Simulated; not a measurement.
Start of a relaxation of (GaSb)4/(InAs)5 zinc blende (111) superlattice on InP:

```yaml
crystal:
  lattice:
    - [4.21436, 0.00000, 0.00000]
    - [-2.10718, 3.64974, 0.00000]
    - [0.00000, 0.00000, 33.11854]
  atoms:
    - { symbol: Ga, position: [0.00000, 0.00000, 0.00000] }
    - { symbol: Sb, position: [0.00000, 0.00000, 0.08370] }
    - { symbol: Ga, position: [0.33333, 0.66667, 0.11161] }
    - { symbol: Sb, position: [0.33333, 0.66667, 0.19531] }
    - { symbol: Ga, position: [0.66667, 0.33333, 0.22321] }
    - { symbol: Sb, position: [0.66667, 0.33333, 0.30691] }
    - { symbol: Ga, position: [0.00000, 0.00000, 0.33482] }
    - { symbol: Sb, position: [0.00000, 0.00000, 0.41852] }
    - { symbol: In, position: [0.33333, 0.66667, 0.44631] }
    - { symbol: As, position: [0.33333, 0.66667, 0.52935] }
    - { symbol: In, position: [0.66667, 0.33333, 0.55703] }
    - { symbol: As, position: [0.66667, 0.33333, 0.64006] }
    - { symbol: In, position: [0.00000, 0.00000, 0.66774] }
    - { symbol: As, position: [0.00000, 0.00000, 0.75078] }
    - { symbol: In, position: [0.33333, 0.66667, 0.77846] }
    - { symbol: As, position: [0.33333, 0.66667, 0.86149] }
    - { symbol: In, position: [0.66667, 0.33333, 0.88917] }
    - { symbol: As, position: [0.66667, 0.33333, 0.97221] }
```

Level of theory: PBE (plane waves to 420 eV, PAW). Scalar-relativistic, without spin–orbit coupling. Its k-point mesh 9×9×1, Fermi–Dirac width 0.01 eV.

Held fixed: cell quantities a, b, angles; free forces relaxed under 0.02 eV/Å.

### Question
What does it relax into, and how much energy is released?

### Answer
The energy falls by 0.524 eV, and the end has space group P3m1, which the start had and the run cannot lower.

```yaml
crystal:
  lattice:
    - [4.21436, 0.00000, 0.00000]
    - [-2.10718, 3.64974, 0.00000]
    - [0.00000, 0.00000, 32.94571]
  atoms:
    - { symbol: Ga, position: [0.00000, 0.00000, 0.99795] }
    - { symbol: Sb, position: [0.00000, 0.00000, 0.07980] }
    - { symbol: Ga, position: [0.33333, 0.66667, 0.10937] }
    - { symbol: Sb, position: [0.33333, 0.66667, 0.19070] }
    - { symbol: Ga, position: [0.66667, 0.33333, 0.22034] }
    - { symbol: Sb, position: [0.66667, 0.33333, 0.30170] }
    - { symbol: Ga, position: [0.00000, 0.00000, 0.33135] }
    - { symbol: Sb, position: [0.00000, 0.00000, 0.41220] }
    - { symbol: In, position: [0.33333, 0.66667, 0.45078] }
    - { symbol: As, position: [0.33333, 0.66667, 0.53104] }
    - { symbol: In, position: [0.66667, 0.33333, 0.56104] }
    - { symbol: As, position: [0.66667, 0.33333, 0.64185] }
    - { symbol: In, position: [0.00000, 0.00000, 0.67182] }
    - { symbol: As, position: [0.00000, 0.00000, 0.75265] }
    - { symbol: In, position: [0.33333, 0.66667, 0.78254] }
    - { symbol: As, position: [0.33333, 0.66667, 0.86341] }
    - { symbol: In, position: [0.66667, 0.33333, 0.89335] }
    - { symbol: As, position: [0.66667, 0.33333, 0.97477] }
```
